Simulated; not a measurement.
# Response to strain in NiS2

Consider NiS2 (space group Pnnm, No. 58; non-magnetic; a cell from a computed database, its experimental status unchecked).

```
NiS2
1.0
    4.52261     0.00000     0.00000
    0.00000     5.48821     0.00000
    0.00000     0.00000     3.48054
Ni S
2 4
Direct
  0.50000   0.50000   0.50000
  0.00000   0.00000   0.00000
  0.68699   0.11323   0.50000
  0.31301   0.88677   0.50000
  0.81301   0.61323   0.00000
  0.18699   0.38677   0.00000
```

Cartesian axes are those of the cell as printed.

Strains are applied to the cell and any free atomic positions relax; under stress the whole cell relaxes.

Calculations: unnamed code, PBEsol, PAW, cutoff 420 eV, without spin-orbit coupling.

Notes on the quantities. energy relative to the base: free energy F.

```json
[
 {"case": "base", "energy relative to the base": "0 meV/atom", "shortest interatomic distance": "2.099 Å"},
 {"case": "isotropic strain −0.48 %", "energy relative to the base": "+1.2 meV/atom", "shortest interatomic distance": "2.093 Å"},
 {"case": "isotropic strain +2.03 %", "energy relative to the base": "+20 meV/atom", "shortest interatomic distance": "2.118 Å"},
 {"case": "uniaxial stress, 8 GPa tension along z", "energy relative to the base": "+27 meV/atom", "shortest interatomic distance": "2.093 Å"}
]
```

Without a gap, meshes like the base's 10×9×13 leave anisotropic stresses uncertain by several tenths of a GPa, and small strain energies with them. Beyond what the load breaks, stability against distortions was not tested. Seeded moments were not kept for the base. All final runs are without spin polarisation. NiS2 has a high density of states at the Fermi level and may be magnetic at this level.
